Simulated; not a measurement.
**Be2C: response to strain**

The parent structure is Be2C (space group Fm-3m, No. 225; a = 4.3106 Å). Axes: x, y, z lie along the cube axes.

Strains are applied to the cell and any free atomic positions relax.

Calculations: unnamed code, PBEsol, PAW, cutoff 420 eV, spin-orbit coupling left out.

Notes on the quantities. energy relative to the base: free energy F.

| uniaxial strain ε_zz (%) | energy relative to the base (meV/atom) |
|---|---|
| -3 | 11.3 |
| -2.5 | 7.8 |
| -2 | 5.0 |
| -1.5 | 2.8 |
| -1 | 1.2 |
| -0.5 | ? |
| 0 | 0.0 |

### Question
Fit ΔE = Aε² + Bε³ (ε in %) to the rows shown and predict the withheld row.

### Answer
Least squares on the printed values gives A = 1.22 and B = -0.010 meV/atom (largest residual 0.0 meV/atom); this predicts 0.3 meV/atom, and the run gives 0.3 meV/atom, in agreement.

No phonon test of stability was made.
